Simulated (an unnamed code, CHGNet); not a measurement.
For ZrH₂ (I4/mmm, No. 139), the machine-learned potential CHGNet-r²SCAN (trained on r²SCAN data) gives:

| Item | Result |
|---|---|
| equilibrium lattice constant a | 3.506 Å |
| c axis length | 4.473 Å |

Task: What does r²SCAN+rVV10 (unnamed code, plane waves, PAW) give for the same quantities?

Result: 
- lattice constant a: 3.516 Å (increases by 0.3 %)
- lattice parameter c: 4.415 Å (falls by 1.3 %)

Changes are worked out from the printed values.

Unless a cell is named, each level is at its own relaxed cell (CHGNet-r²SCAN 9.16, r²SCAN+rVV10 9.10 Å³/atom).

Caveats: the relaxation could not lower the start's symmetry, so the cell can be a saddle point above a distorted one (CHGNet-r²SCAN, r²SCAN+rVV10). The unnamed code's density-functional and Hartree–Fock values are scalar-relativistic unless marked +SOC, with PAW data made under PBE.
